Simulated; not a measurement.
**By hand: formation energy of CoF2 (rutile, P4₂/mnm) from the elements**

We look at the formation energy of CoF2 (rutile, P4₂/mnm) from the elements. Reaction: Co (hcp) + F2 (gas) → CoF2 (rutile). A negative value means that the right-hand side lies lower. The value is per atom of the solid.

CoF2 (rutile, P4₂/mnm), 6 atoms in the cell; spin state with PBE: moments up on 1 and down on 1 atoms, net moment 0.0 μB a cell. Conventional cell: a = b = 4.7340 Å, c = 3.2146 Å, α = β = γ = 90.00°.

Co (hcp, P6₃/mmc), 2 atoms in the cell; spin state with PBE: parallel moments, net moment 3.2 μB a cell.

Method: PAW, neutral cells at 0 K with nuclei at rest, on structures from PBE. The program runs with its default PAW set. Other levels take these structures. The lattices are those relaxed with PBE, so at other levels the solids can be strained. The d electrons get no Hubbard U. Spin states are those reached from the starting moments, not proven ground states. The state moves with the level: Co (hcp) has a net moment of 3.5 μB with r2SCAN+D4 and 3.2 μB with PBE.

Total energies of the cells in eV, at zero smearing width. They compare only within one column; the weights balance every element.

```tsv
cell	atoms	weight	r2SCAN+D4
CoF2 (rutile)	6	+1	-13504.28409
Co (hcp)	2	−1	-10263.33728
F2 (gas)	2	−2	-1613.70644
```

r2SCAN+D4: (-13504.28409) − (-10263.33728) − 2 × (-1613.70644) = -13.534 eV; dividing by 6 atoms gives -2.26 eV/atom.

What follows from the r2SCAN+D4 value: A formula unit of CoF2 has 3 atoms, so it forms with -2.2557 × 3 = -6.767 eV, or -652.9 kJ/mol at 96.485 kJ/mol per eV.
